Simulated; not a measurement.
We consider spinel LiMn₂O₄, described by BLYP (plane waves, PAW).

Run with plane-wave cutoff 520 eV, 12×12×12 k mesh, Fermi–Dirac smearing 0.05 eV, spin-polarised with parallel moments (10 μB per Li₂Mn₄O₈ cell, a low-spin state, whereas Mn³⁺ in the real spinel is high-spin), scalar-relativistic PAW data made under PBE.

The volume scan:

| V (Å³/atom) | E − E_lowest (meV/atom) | P (GPa) |
|---|---|---|
| 9.539 | 7.17 | 6.01 |
| 9.738 | 1.72 | 2.84 |
| 9.937 | 0.00 | 0.00 |
| 10.136 | 1.65 | -2.59 |
| 10.334 | 6.33 | -4.91 |

### Question
Estimate the bulk modulus and its pressure derivative from these points.

### Answer
V0 = 9.935 Å³/atom, B0 = 136 GPa, B′ = 4.2 (fit to the energies at full precision).

Note: the magnetic order was assumed, not searched for or taken from measurement; the formula asks for a mixed valence, which symmetry can spread over equal sites; charge order can open a gap; the relaxation could not lower the start's symmetry, so the cell can be a saddle point above a distorted one; functionals without U or exact exchange can leave correlated insulators metallic, so the missing gap need not be real.

The computed numbers hold no vibrational or temperature effects.

The result took about 50 core-minutes (a rough figure).

The program is a quantum-chemistry and plane-wave code.
